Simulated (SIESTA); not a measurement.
Worked example: self-consistent single point of AlN (F-43m, 2 atoms in the cell) in SIESTA

Method of the run: GGA PBE, numerical atomic orbitals DZP, PseudoDojo PBE standard norm-conserving potentials (rewritten from UPF to PSML) (SIESTA).

This input was run:

```
# files in the folder: Al.psml N.psml (PseudoDojo PBE standard)
SystemName  AlN
SystemLabel siesta

NumberOfAtoms                2
NumberOfSpecies              2
%block ChemicalSpeciesLabel
  1 13 Al
  2 7 N
%endblock ChemicalSpeciesLabel
LatticeConstant              1.0 Bohr
%block LatticeVectors
     0.000000000    4.127152408    4.127152408
     4.127152408    0.000000000    4.127152408
     4.127152408    4.127152408    0.000000000
%endblock LatticeVectors
AtomicCoordinatesFormat      Bohr
%block AtomicCoordinatesAndAtomicSpecies
     0.000000000    0.000000000    0.000000000  1
     6.190728611    6.190728611    6.190728611  2
%endblock AtomicCoordinatesAndAtomicSpecies

XC.functional                GGA
XC.authors                   PBE
PAO.BasisSize                DZP
PAO.EnergyShift              0.01 Ry
MeshCutoff                   350 Ry
%block kgrid.MonkhorstPack
    9   0   0  0.0
    0   9   0  0.0
    0   0   9  0.0
%endblock kgrid.MonkhorstPack
OccupationFunction           FD
ElectronicTemperature        10 K

MaxSCFIterations             150
SCF.Mixer.Method             Pulay
SCF.Mixer.Weight             0.1
SCF.Mixer.History            8
SCF.DM.Tolerance             1.0E-04
Diag.ParallelOverK           true
WriteForces                  true
Charge.Mulliken              end
```

Output, abridged:

```
reinit: Reading from file input.fdf

reinit: System Name: AlN
reinit: System Label: siesta

coor:   Atomic-coordinates input format  =     Cartesian coordinates
coor:                                            (in Bohr units)

siesta: Atomic coordinates (Bohr) and species
siesta:      0.00000   0.00000   0.00000  1        1
siesta:      6.19073   6.19073   6.19073  2        2

siesta: System type = bulk

initatomlists: Number of atoms, orbitals, and projectors:      2    26    26

siesta: ******************** Simulation parameters ****************************
redata: Spin configuration                          = none
redata: Time-Reversal Symmetry                      = T
redata: Number of Atomic Species                    =        2
redata: Mesh Cutoff                                 =   350.0000 Ry
redata: Net charge of the system                    =     0.0000 |e|
redata: Min. number of SCF Iter                     =        0
redata: Max. number of SCF Iter                     =      150
redata: SCF convergence failure will abort job
redata: SCF mix quantity                            = Hamiltonian
redata: Mix DM or H after convergence               =   F
redata: Recompute H after scf cycle                 =   F
redata: Mix DM in first SCF step                    =   T
redata: No kicks to SCF
redata: DM Mixing Weight for Kicks                  =     0.5000
redata: Require Harris convergence for SCF          =   F
redata: Harris energy tolerance for SCF             =     0.000100 eV
redata: Require DM convergence for SCF              =   T
redata: DM tolerance for SCF                        =     0.000100
redata: Require EDM convergence for SCF             =   F
redata: EDM tolerance for SCF                       =     0.001000 eV
redata: Require H convergence for SCF               =   T
redata: Hamiltonian tolerance for SCF               =     0.001000 eV
redata: Require (free) Energy convergence for SCF   =   F
redata: (free) Energy tolerance for SCF             =     0.000100 eV
redata: Using DFT-D3 dispersion                     =   F
redata: Using Saved Data (generic)                  =   F
redata: Method of Calculation                       = Diagonalization
redata: Electronic Temperature                      =    10.0000 K
redata: Number of TDED substeps                     =        3
redata: Dynamics option                             = Single-point calculation
redata: Save all siesta data in one NC              =   F
redata: ***********************************************************************

%block SCF.Mixers
  Pulay
%endblock SCF.Mixers

%block SCF.Mixer.Pulay
  # Mixing method
  method pulay
  variant stable

  # Mixing options
  weight 0.1000
  weight.linear 0.1000
  history 8
%endblock SCF.Mixer.Pulay

DM_history_depth set to one: no extrapolation allowed by default for geometry relaxation
Size of DM history Fstack: 1
Total number of electrons:     8.000000
Total ionic charge:     8.000000

* ProcessorY, Blocksize:    1  27

* Orbital distribution balance (max,min):    26    26

 Kpoints in:          405 . Kpoints trimmed:          365

siesta: k-grid: Number of k-points = 365
siesta: k-points from Monkhorst-Pack grid
siesta: k-cutoff (effective) =    13.899 Ang
siesta: k-point supercell and displacements
siesta: k-grid:     9     0     0      0.000
siesta: k-grid:     0     9     0      0.000
siesta: k-grid:     0     0     9      0.000

diag: Algorithm                                     = D&C
diag: Parallel over k                               =   F
diag: Use parallel 2D distribution                  =   F
diag: Parallel block-size                           = 27
diag: Parallel distribution                         =     1 x     1
diag: Used triangular part                          = Lower
diag: Absolute tolerance                            =  0.100E-15
diag: Orthogonalization factor                      =  0.100E-05
diag: Memory factor                                 =  1.0000

superc: Internal auxiliary supercell:     7 x     7 x     7  =     343
superc: Number of atoms, orbitals, and projectors:    686   8918   8918

                        Single-point calculation

superc: Internal auxiliary supercell:     7 x     7 x     7  =     343
superc: Number of atoms, orbitals, and projectors:    686   8918   8918

outcell: Unit cell vectors (Ang):
        0.000000    2.183995    2.183995
        2.183995    0.000000    2.183995
        2.183995    2.183995    0.000000

outcell: Cell vector modules (Ang)   :    3.088635    3.088635    3.088635
outcell: Cell angles (23,13,12) (deg):     60.0000     60.0000     60.0000
outcell: Cell volume (Ang**3)        :     20.8346
new_DM -- step:     1
Initializing Density Matrix...

Attempting to read DM from file... Failed...
DM filled with atomic data:

InitMesh: MESH = 30 x 30 x 30 = 27000
InitMesh: Mesh cutoff (required, used) =   350.000   391.113 Ry

stepf: Fermi-Dirac step function

        iscf     Eharris(eV)        E_KS(eV)     FreeEng(eV)     dDmax    Ef(eV) dHmax(eV)
   scf:    1     -339.082461     -345.709751     -345.709751  1.583159 -5.379052  7.626861
   scf:    2     -347.395751     -346.593994     -346.593994  0.029097 -5.004235  5.646805
   scf:    3     -348.027781     -347.657491     -347.657491  0.087924 -6.319725  0.081703
   scf:    4     -347.657611     -347.657552     -347.657552  0.000194 -6.319954  0.078170
   scf:    5     -347.658956     -347.658408     -347.658408  0.012806 -6.280288  0.002560
   scf:    6     -347.658402     -347.658406     -347.658406  0.000339 -6.279013  0.007899
mix: Pulay -- inversion failed, > SVD [rank/size] 4 / 5
   scf:    7     -347.658409     -347.658408     -347.658408  0.000106 -6.280308  0.000125
mix: Pulay -- inversion failed, > SVD [rank/size] 4 / 6
   scf:    8     -347.658408     -347.658408     -347.658408  0.000002 -6.280314  0.000119

SCF Convergence by DM+H criterion
max |DM_out - DM_in|         :     0.0000020966
max |H_out - H_in|      (eV) :     0.0001193251
SCF cycle converged after 8 iterations

Using DM_out to compute the final energy and forces

siesta: E_KS(eV) =             -347.6584

siesta: E_KS - E_eggbox =      -347.6584

siesta: Atomic forces (eV/Ang):
     1    0.000090    0.000090    0.000090
     2   -0.000090   -0.000090   -0.000090
   Tot   -0.000000   -0.000000   -0.000000
   Max    0.000090
   Res    0.000090    sqrt( Sum f_i^2 / 3N )
   Max    0.000090    constrained

Stress tensor Voigt[x,y,z,yz,xz,xy] (kbar):      -65.11      -65.11      -65.11       -0.01       -0.01       -0.01
(Free)E + p*V (eV/cell)     -346.8118
Target enthalpy (eV/cell)     -347.6584

siesta: Program's energy decomposition (eV):
siesta: Ebs     =      -101.201160
siesta: Eions   =       595.591556
siesta: Ena     =       159.835540
siesta: Ekin    =       222.295810
siesta: Enl     =       -16.906109
siesta: Eso     =         0.000000
siesta: Edftu   =         0.000000
siesta: DEna    =        -2.618080
siesta: DUscf   =         0.871784
siesta: DUext   =         0.000000
siesta: Ex      =      -105.429174
siesta: Ec      =       -10.116623
siesta: Exc     =      -115.545797
siesta: Eharris =      -347.658408
siesta: Etot    =      -347.658408
siesta: FreeEng =      -347.658408

siesta: Stress tensor (static) (eV/Ang**3):
siesta:    -0.040637   -0.000006   -0.000006
siesta:    -0.000006   -0.040637   -0.000006
siesta:    -0.000006   -0.000006   -0.040637

siesta: Cell volume =         20.834588 Ang**3

siesta: Pressure (static):
siesta:                Solid            Molecule  Units
siesta:           0.00044259          0.00044275  Ry/Bohr**3
siesta:           0.04063700          0.04065114  eV/Ang**3
siesta:          65.10765468         65.13031136  kBar

mulliken: Atomic and Orbital Populations:

Species: Al
Atom  Qatom  Qorb
               3s      3s      3py     3pz     3px     3py     3pz     3px
               3Pdxy   3Pdyz   3Pdz2   3Pdxz   3Pdx2-y2
   1  2.921   0.576   0.205  -0.073  -0.073  -0.073   0.472   0.472   0.472
              0.191   0.191   0.187   0.191   0.187

Species: N
Atom  Qatom  Qorb
               2s      2s      2py     2pz     2px     2py     2pz     2px
               3Pdxy   3Pdyz   3Pdz2   3Pdxz   3Pdx2-y2
   2  5.079   1.305   0.147   0.782   0.782   0.782   0.422   0.422   0.422
              0.003   0.003   0.003   0.003   0.003

mulliken: Qtot =        8.000

Mulliken Atomic Populations:
Atom #   charge [q] valence [e]  Species
     1     0.078503    2.921497  Al
     2    -0.078503    5.078503  N
 Total     0.000000
```

The run converged in 8 iterations.

The starting cell comes from a database of computed structures (which also holds hypothetical and non-ambient phases and stackings), without a prior relaxation at this level. Values carry the incompleteness of an atom-centred basis. With a pressure of about 7 GPa the cell is away from its equilibrium volume at this level.

Cost on one core of a shared machine: roughly 40 s.
